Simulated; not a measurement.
Base system: TiPbO₃ in the cubic perovskite structure (space group Pm-3m, No. 221).

```cif
data_O3PbTi
_chemical_formula_sum 'Pb1 Ti1 O3'
_space_group_name_H-M_alt 'P 1'
_space_group_IT_number 1
_cell_length_a 3.93504
_cell_length_b 3.93504
_cell_length_c 3.93504
_cell_angle_alpha 90.000
_cell_angle_beta 90.000
_cell_angle_gamma 90.000
loop_
_space_group_symop_operation_xyz
  'x, y, z'
loop_
_atom_site_label
_atom_site_type_symbol
_atom_site_fract_x
_atom_site_fract_y
_atom_site_fract_z
_atom_site_occupancy
Pb1 Pb 0.00000 0.00000 0.00000 1
Ti1 Ti 0.50000 0.50000 0.50000 1
O1 O 0.00000 0.50000 0.50000 1
O2 O 0.50000 0.50000 0.00000 1
O3 O 0.50000 0.00000 0.50000 1
```

Levels (PAW): r2SCAN (500 eV, scalar-relativistic without spin-orbit coupling); HSE06 (420 eV, no SOC).

Its gap is 1.92 eV with r2SCAN and 2.73 eV with HSE06.

It is then changed as follows: a hydrostatic pressure of 9 GPa.

With r2SCAN the gap becomes 1.86 eV.

### Question
If the HSE06 correction stayed the same, what would the HSE06 gap be, and what does the HSE06 run give?

### Answer
A rigid correction of +0.81 eV gives 2.67 eV. The HSE06 run gives 2.66 eV, so the two effects add to within 0.03 eV.

The other levels were not relaxed again; they use the same geometry. HSE06 was sampled on its mesh, a few special points and the semilocal edge points, so its gap is an upper bound. With Pb present, leaving out spin-orbit coupling can shift gaps and masses markedly. No symmetry-breaking start was tried, so stability is untested. Cells without starting moments had no spin polarisation.
